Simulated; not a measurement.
The starting structures come from a database of crystals and need not be the phases stable at ambient conditions.

Input:

```
CELL_PARAMETERS angstrom
      4.70860     0.00000     0.00000
      0.00000     4.70860     0.00000
      0.00000     0.00000     4.70860
ATOMIC_POSITIONS crystal
  Si 0.83758 0.66242 0.66242
  Si 0.66242 0.33758 0.16242
  Si 0.33758 0.83758 0.33758
  Si 0.16242 0.16242 0.83758
  Ru 0.12941 0.37059 0.37059
  Ru 0.37059 0.62941 0.87059
  Ru 0.62941 0.12941 0.62941
  Ru 0.87059 0.87059 0.12941
```

Space group of this cell: P2_13. The cell is taken as given; by r2SCAN its mean pressure is -0.6 GPa.

Calculation: r2SCAN (plane waves, PAW).

The current runs along the normal of the first two printed vectors; no spin-orbit coupling. Scaled by the factor s: the length along the current (ions clamped). The meshes follow the cell: 6×6×8 and 6×6 across at s = 0.97, 6×6×6 and 6×6 across at s = 1.00, 6×6×6 and 6×6 across at s = 1.03. The band gaps are read on these coarse k-meshes, so they are upper bounds: at s = 1.00 there are still states 0.025 eV above the mesh's valence top. Part of the change between rows can come from the mesh.

```json
[
 {"s": "0.97", "mean pressure (GPa)": "8.1", "band gap (eV)": "0.26"},
 {"s": "1.00", "mean pressure (GPa)": "-0.6", "band gap (eV)": "0.35"},
 {"s": "1.03", "mean pressure (GPa)": "-7.6", "band gap (eV)": "?"}
]
```

**Question.** Take the slope of the band gap against ln s from the two given rows, extrapolate to s = 1.03, and say what the run there gives.

**Answer.** Slope = (0.26 − 0.35) / ln 0.97 = 2.95 eV. The line gives 0.35 + (2.95) × ln 1.03 = 0.44 eV. The run gives 0.23 eV, 0.21 eV under the line, 237 % of the predicted step.
